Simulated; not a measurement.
Start of a relaxation of (Pb,Sn)Se alloy cell PbSn3Se4 (rock salt start), prepared with a machine-learned potential:

```
CELL_PARAMETERS angstrom
     -6.09786     6.09784     6.09786
      6.09796    -6.09784     6.09796
      6.09786     6.09784    -6.09786
ATOMIC_POSITIONS crystal
  Sn 0.00020 0.25000 0.74980
  Sn 0.00019 0.49929 0.49910
  Sn 0.00019 0.75000 0.25058
  Sn 0.25090 0.00071 0.74981
  Pb 0.00032 0.00141 0.00109
  Sn 0.24977 0.25000 0.50023
  Sn 0.24979 0.49998 0.25019
  Sn 0.49942 0.75000 0.74981
  Pb 0.25104 0.75000 0.00044
  Sn 0.49981 0.00002 0.50021
  Sn 0.50020 0.25000 0.24980
  Pb 0.74891 0.49859 0.74968
  Sn 0.49977 0.49955 0.99978
  Pb 0.74956 0.75000 0.49896
  Sn 0.75022 0.00045 0.25023
  Sn 0.74977 0.25000 0.00023
  Se 0.50001 0.75000 0.24999
  Se 0.50107 0.00107 0.00002
  Se 0.49893 0.24894 0.75001
  Se 0.74998 0.49893 0.24893
  Se 0.49807 0.49904 0.49903
  Se 0.74903 0.75000 0.00097
  Se 0.74904 0.00096 0.74999
  Se 0.99999 0.25106 0.25107
  Se 0.75000 0.24895 0.49895
  Se 0.00001 0.49904 0.00096
  Se 0.00076 0.75000 0.74924
  Se 0.25097 0.00096 0.25193
  Se 0.00105 0.00107 0.50000
  Se 0.25105 0.25105 0.00000
  Se 0.25000 0.49893 0.74895
  Se 0.25000 0.75000 0.50000
```

Calculation: PBE (plane waves to 420 eV, PAW). Spin–orbit coupling is left out. Its k-point mesh 3×3×3, Fermi–Dirac width 0.01 eV.

Held fixed: nothing of the cell; free forces relaxed under 0.03 eV/Å.

What does it relax into, and how much energy is released?

The energy falls by 0.036 eV, and the end has space group Fmm2, which the start had and the run cannot lower.

```
CELL_PARAMETERS angstrom
     -6.10635     6.10602     6.10635
      6.10537    -6.10602     6.10537
      6.10635     6.10602    -6.10635
ATOMIC_POSITIONS crystal
  Sn 0.00029 0.25000 0.74971
  Sn 0.00029 0.49916 0.49887
  Sn 0.00031 0.75000 0.25092
  Sn 0.25113 0.00084 0.74971
  Pb 0.00022 0.00078 0.00056
  Sn 0.24962 0.25000 0.50038
  Sn 0.24979 0.50011 0.25032
  Sn 0.49908 0.75000 0.74969
  Pb 0.25065 0.75000 0.00029
  Sn 0.49968 0.99989 0.50021
  Sn 0.50029 0.25000 0.24971
  Pb 0.74944 0.49922 0.74978
  Sn 0.49965 0.49934 0.99969
  Pb 0.74971 0.75000 0.49935
  Sn 0.75031 0.00066 0.25035
  Sn 0.74962 0.25000 0.00038
  Se 0.49996 0.75000 0.25004
  Se 0.50298 0.00303 0.00000
  Se 0.49704 0.24706 0.75002
  Se 0.75000 0.49697 0.24702
  Se 0.49383 0.49694 0.49695
  Se 0.74690 0.75000 0.00310
  Se 0.74688 0.00306 0.75001
  Se 0.99998 0.25294 0.25296
  Se 0.75003 0.24700 0.49697
  Se 0.99999 0.49694 0.00312
  Se 0.00325 0.75000 0.74675
  Se 0.25305 0.00306 0.25617
  Se 0.00303 0.00303 0.50005
  Se 0.25303 0.25300 0.99997
  Se 0.24995 0.49697 0.74697
  Se 0.25000 0.75000 0.50000
```
